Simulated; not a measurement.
## Element substitutions in MoS2

The parent structure is MoS₂ in the 3R-MoS2 type structure (space group R3m, No. 160; a = 3.1752 Å, c = 18.5848 Å (hexagonal axes); layered, stacked along the Cartesian z axis).

Each row replaces one element on all its sites; cell and atoms are relaxed.

Level of theory: r2SCAN+rVV10 (PAW, spin-orbit coupling left out).

```json
[
 {"change": "base", "shortest interatomic distance": "2.403 Å", "c/a ratio": "5.853", "density": "4.91 g/cm³"},
 {"change": "Mo → Ru", "shortest interatomic distance": "2.369 Å", "c/a ratio": "5.052", "density": "5.24 g/cm³"},
 {"change": "Mo → Ni", "shortest interatomic distance": "2.177 Å", "c/a ratio": "4.262", "density": "4.02 g/cm³"},
 {"change": "S → Ru", "shortest interatomic distance": "2.675 Å", "c/a ratio": "7.210", "density": "11.70 g/cm³"}
]
```

Stability against distortions was not tested. As relaxed here, RuS2, NiS2 and MoRu2 are hypothetical phases, not in the database extracts checked. Starting moments died away, wholly or in part, for Mo → Ni; another magnetic solution may exist. All final runs are without spin polarisation. NiS2 and MoRu2 changed shape or symmetry markedly on relaxing and may have left the parent's structure type. RuS2 has a high density of states at the Fermi level and may be magnetic at this level.
